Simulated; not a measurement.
Consider Pt in the fcc (Cu type) structure (space group Fm-3m, No. 225; relaxed with 0.1 eV smearing).

```xyz
1
Lattice="0.0000 1.9859 1.9859 1.9859 0.0000 1.9859 1.9859 1.9859 0.0000" Properties=species:S:1:pos:R:3 pbc="T T T"
Pt     0.0000     0.0000     0.0000
```

Cartesian axes are those of the cell as printed.

Method: PBE, PAW, 420 eV (spin-orbit coupling left out), earlier PAW set.

Base values:

| Quantity | Result |
|---|---|
| Shortest interatomic distance | 2.809 Å |
| Pressure | 0.0 GPa |

The change: compressive biaxial strain of 2.51 % in the plane normal to [001], as in epitaxy on a mismatched substrate; the out-of-plane cell vector and the atoms relax.

Q: What does the calculation give for the out-of-plane strain after the change?

A: The out-of-plane strain comes out as +3.53 %.

Q: Predict the new shortest interatomic distance.

A: The shortest interatomic distance drops by 0.0705 Å (2.809 Å → 2.738 Å).

Q: What does the calculation give for the pressure after the change?

A: The pressure (mean of the normal stresses, compression positive) goes from zero to 4.6 GPa.

Q: Predict the new energy relative to the base.

A: The energy increases by 16 meV/atom.

Stability against distortions was not tested. All final runs are without spin polarisation.
